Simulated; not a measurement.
The starting structures come from a database of crystals and need not be the phases stable at ambient conditions.

 Where the default PAW files enter, the runs use the earlier of the program's two default sets.

```
Si
1.0
    3.83132     0.00000     0.00000
    0.00000     6.33262     0.00000
    1.91566     0.00000     3.31802
Si
4
Direct
  0.33333   0.93699   0.33333
  0.66667   0.06301   0.66667
  0.66667   0.43699   0.66667
  0.33333   0.56301   0.33333
```

Space group of this cell: P6_3/mmc. The cell is taken as given.

All values below come from r2SCAN (plane waves, PAW).

The current runs along the normal of the first two printed vectors; no spin-orbit coupling. Scaled by the factor s: all lengths (ions clamped). Meshes 10×6×10 and 8×6 across the current in all rows.

| s | mean pressure (GPa) | slowest mid-gap decay constant κ (1/Å) |
|---|---|---|
| 0.98 | 6.9 | 0.087 |
| 1.00 | 0.2 | 0.096 |
| 1.02 | -4.9 | ? |

Take the slope of the slowest mid-gap decay constant κ against ln s from the two given rows, extrapolate to s = 1.02, and say what the run there gives.

Slope = (0.087 − 0.096) / ln 0.98 = 0.445 1/Å. The line gives 0.096 + (0.445) × ln 1.02 = 0.105 1/Å. The run gives 0.099 1/Å, 0.006 1/Å under the line, 66 % of the predicted step.
